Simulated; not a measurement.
For TiPt (Pm-3m, No. 221; start mp-11552), LDA (plane waves, PAW) gives:

| Property | Result |
|---|---|
| lattice parameter a | 3.115 Å |
| enthalpy of formation | -0.796 eV/atom |

Q: What does PBE (plane waves, PAW) give for the same quantities?

A: 
- lattice constant a: 3.181 Å (increases by 2.1 %)
- formation enthalpy: -0.783 eV/atom (moves by +0.013 eV/atom)

Changes are worked out from the printed values.

Unless a cell is named, each level is at its own relaxed cell (LDA 15.12, PBE 16.09 Å³/atom).

Levels without +SOC leave out spin–orbit coupling, which shifts energies and cells of such heavy elements.

Caveats: the relaxation could not lower the start's symmetry, so the cell can be a saddle point above a distorted one (LDA, PBE). The program's density-functional and Hartree–Fock values are scalar-relativistic unless marked +SOC, with PAW data made under PBE.

A start named mp-… is a Materials Project structure, which can be a computed phase never made.
